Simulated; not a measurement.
Input:

```
ZnS
1.0
    0.01835     2.69117     2.69117
    2.69117     0.01835     2.69117
    2.69117     2.69117     0.01835
Zn S
1 1
Direct
  0.00062   0.00062   0.00062
  0.24938   0.24938   0.24938
```

These are PBEsol with spin-orbit coupling, rigid bands (plane waves, PAW) values and carry that method's errors. Condition of this run: uniaxial stress along [111] of -1 GPa (compression positive) (the target of the relaxation). Geometry: cell and atoms relaxed with PBEsol, then loaded as said.

Task: Predict the conductivity mass (n e² τ/σ) of dilute electrons at 300 K, with σ averaged over directions.

Result: 0.178 mₑ.

Task: What conductivity effective mass do dilute holes have at 300 K, with σ averaged over directions in the same way?

Result: 0.81 mₑ. Under this stress the holes are heavier along [111] than across it.

Task: And the band gap?

Result: 2.03 eV at this level; semilocal functionals usually fall short of the measured gap.

Rigid bands, one relaxation time for all states, no polarons.
